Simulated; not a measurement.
Step 2 of the relaxation of B on the W site in bcc W, charge 0: positions (Å) and forces (eV/Å). The numbers are results of PBE, PAW (plane waves to 420 eV), not measurements. 4×4×4 shifted k-points, no spin polarisation. The relaxation began from host sites. No random moves were made, so the site's symmetry is held.

```
54
Lattice="9.5529 0.0000 0.0000 0.0000 9.5529 0.0000 0.0000 0.0000 9.5529" Properties=species:S:1:pos:R:3:forces:R:3 pbc="T T T"
B      0.0000     0.0000     0.0000    0.0000    0.0000    0.0000
W      1.5091     1.5091     1.5091    1.1583    1.1583    1.1583
W      0.0000     0.0000     3.1321    0.0000    0.0000    0.9521
W      1.5830     1.5830     4.7764    0.0271    0.0271    0.0000
W      0.0000     0.0000     6.4207    0.0000    0.0000   -0.9521
W      1.5091     1.5091     8.0437    1.1583    1.1583   -1.1583
W      0.0000     3.1321     0.0000    0.0000    0.9521    0.0000
W      1.5830     4.7764     1.5830    0.0271    0.0000    0.0271
W      0.0000     3.1472     3.1472    0.0000    0.4418    0.4418
W      1.5701     4.7764     4.7764    0.1989    0.0000    0.0000
W      0.0000     3.1472     6.4057    0.0000    0.4418   -0.4418
W      1.5830     4.7764     7.9699    0.0271    0.0000   -0.0271
W      0.0000     6.4207     0.0000    0.0000   -0.9521    0.0000
W      1.5091     8.0437     1.5091    1.1583   -1.1583    1.1583
W      0.0000     6.4057     3.1472    0.0000   -0.4418    0.4418
W      1.5830     7.9699     4.7764    0.0271   -0.0271    0.0000
W      0.0000     6.4057     6.4057    0.0000   -0.4418   -0.4418
W      1.5091     8.0437     8.0437    1.1583   -1.1583   -1.1583
W      3.1321     0.0000     0.0000    0.9521    0.0000    0.0000
W      4.7764     1.5830     1.5830    0.0000    0.0271    0.0271
W      3.1472     0.0000     3.1472    0.4418    0.0000    0.4418
W      4.7764     1.5701     4.7764    0.0000    0.1989    0.0000
W      3.1472     0.0000     6.4057    0.4418    0.0000   -0.4418
W      4.7764     1.5830     7.9699    0.0000    0.0271   -0.0271
W      3.1472     3.1472     0.0000    0.4418    0.4418    0.0000
W      4.7764     4.7764     1.5701    0.0000    0.0000    0.1989
W      3.1519     3.1519     3.1519    0.4448    0.4448    0.4448
W      4.7764     4.7764     4.7764    0.0000    0.0000    0.0000
W      3.1519     3.1519     6.4009    0.4448    0.4448   -0.4448
W      4.7764     4.7764     7.9828    0.0000    0.0000   -0.1989
W      3.1472     6.4057     0.0000    0.4418   -0.4418    0.0000
W      4.7764     7.9699     1.5830    0.0000   -0.0271    0.0271
W      3.1519     6.4009     3.1519    0.4448   -0.4448    0.4448
W      4.7764     7.9828     4.7764    0.0000   -0.1989    0.0000
W      3.1519     6.4009     6.4009    0.4448   -0.4448   -0.4448
W      4.7764     7.9699     7.9699    0.0000   -0.0271   -0.0271
W      6.4207     0.0000     0.0000   -0.9521    0.0000    0.0000
W      8.0437     1.5091     1.5091   -1.1583    1.1583    1.1583
W      6.4057     0.0000     3.1472   -0.4418    0.0000    0.4418
W      7.9699     1.5830     4.7764   -0.0271    0.0271    0.0000
W      6.4057     0.0000     6.4057   -0.4418    0.0000   -0.4418
W      8.0437     1.5091     8.0437   -1.1583    1.1583   -1.1583
W      6.4057     3.1472     0.0000   -0.4418    0.4418    0.0000
W      7.9699     4.7764     1.5830   -0.0271    0.0000    0.0271
W      6.4009     3.1519     3.1519   -0.4448    0.4448    0.4448
W      7.9828     4.7764     4.7764   -0.1989    0.0000    0.0000
W      6.4009     3.1519     6.4009   -0.4448    0.4448   -0.4448
W      7.9699     4.7764     7.9699   -0.0271    0.0000   -0.0271
W      6.4057     6.4057     0.0000   -0.4418   -0.4418    0.0000
W      8.0437     8.0437     1.5091   -1.1583   -1.1583    1.1583
W      6.4009     6.4009     3.1519   -0.4448   -0.4448    0.4448
W      7.9699     7.9699     4.7764   -0.0271   -0.0271    0.0000
W      6.4009     6.4009     6.4009   -0.4448   -0.4448   -0.4448
W      8.0437     8.0437     8.0437   -1.1583   -1.1583   -1.1583
```

The cell's energy here lies 1.33 eV above the relaxed end, reached after 4 steps.
